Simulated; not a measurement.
The starting structures come from a database of crystals and need not be the phases stable at ambient conditions.

By PBEsol, the system below comes out a metal.

```yaml
crystal:
  lattice:
    - [3.21849, 0.00000, 0.00000]
    - [0.00000, 3.21849, 0.00000]
    - [0.00000, 0.00000, 3.15538]
  atoms:
    - { symbol: Mg, position: [0.00000, 0.00000, 0.00000] }
    - { symbol: Pd, position: [0.50000, 0.50000, 0.50000] }
```

Space group of this cell: P4/mmm. The cell is strained (lengths across the current scaled by 1.02, ions clamped); by PBEsol its mean pressure is -4.8 GPa.

The current flows along the normal of the first two printed cell vectors, the (001) (indices of the unstrained crystal) plane of the conventional cell. No spin-orbit coupling; the value is a mean over 0.1 eV about the Fermi level.

Task: Predict the ballistic conductance per area from the program with PBEsol.

Result: 0.85 × 10¹⁵ S/m² for both spins.
